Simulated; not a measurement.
Antifluorite K2O, treated with RPBE (plane waves, PAW).

Numerical settings: plane-wave cutoff 520 eV, 10×10×10 k mesh, Fermi–Dirac smearing 0.01 eV, scalar-relativistic PAW data made under PBE.

Computed at the level's own relaxed cell.

```xyz
3
Lattice="0.0000 3.3223 3.3223 3.3223 0.0000 3.3223 3.3223 3.3223 0.0000" Properties=species:S:1:pos:R:3 pbc="T T T"
K      1.6612     1.6612     1.6612
K      4.9835     4.9835     4.9835
O      0.0000     0.0000     0.0000
```

Problem. List the 11 lowest band energies at Γ above −25 eV (eV, relative to the valence band maximum), grouping those that round alike.

Solution. At Γ: -14.39, -13.62 (×3), -13.11 (×3), -0.34 (×3), 1.66.

The program is a quantum-chemistry and plane-wave code.
